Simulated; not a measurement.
Consider ZnCu₂SnS₄ (space group I-4, No. 82).

```yaml
crystal:
  lattice:
    - [-2.73416, 2.73416, 5.46742]
    - [2.73416, -2.73416, 5.46742]
    - [2.73416, 2.73416, -5.46742]
  atoms:
    - { symbol: Cu, position: [0.00000, 0.00000, 0.00000] }
    - { symbol: Cu, position: [0.75000, 0.25000, 0.50000] }
    - { symbol: Zn, position: [0.25000, 0.75000, 0.50000] }
    - { symbol: Sn, position: [0.50000, 0.50000, 0.00000] }
    - { symbol: S, position: [0.63688, 0.62894, 0.52462] }
    - { symbol: S, position: [0.10432, 0.11226, 0.47538] }
    - { symbol: S, position: [0.37106, 0.89568, 0.00794] }
    - { symbol: S, position: [0.88774, 0.36312, 0.99206] }
```

Calculations: PBE (PAW, no SOC).

For the base:

```
Quantity                  Result
-------------------  -----------
c/a ratio                  2.000
Lattice parameter a  10.334 bohr
```

It is then changed as follows: Al takes the place of Cu on all its sites; the structure is relaxed again.

### Question
Predict the new c/a ratio.

### Answer
The c/a ratio falls by 0.859 to 1.141.

### Question
What does the calculation give for the lattice parameter a after the change?

### Answer
The lattice parameter a grows by 2.530 bohr, from 10.334 bohr to 12.864 bohr.

Whether these cells are dynamically stable was not tested. As relaxed here, Al2ZnSnS4 is a hypothetical phase, not in the database extracts checked. The final runs are not spin-polarised. Al2ZnSnS4 changed shape or symmetry markedly on relaxing and may have left the parent's structure type.
